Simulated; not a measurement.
The starting structures come from a database of crystals and need not be the phases stable at ambient conditions.

 Where the default PAW files enter, the runs use the earlier of the program's two default sets.

Crystal: PtS (P4_2/mmc, not sure to be the ambient phase, 4 atoms a cell, 18.7 Å³ an atom); both levels run on this one cell.

Complex bands along the normal of (001) by the program (plane waves, PAW, no spin-orbit coupling). r2SCAN gives a gap of 0.78 eV and a slowest mid-gap decay of 0.123 1/Å.

**Question.** What does PBE give on the same cell, and what does that do to the current through 2 nm?

**Answer.** Gap 0.46 eV, κ = 0.110 1/Å. The mid-gap transmission through 2 nm changes by exp(2 × 20 × (0.123 − 0.110)) = a factor of 1.7 against r2SCAN.

The program is a quantum-chemistry and plane-wave code.
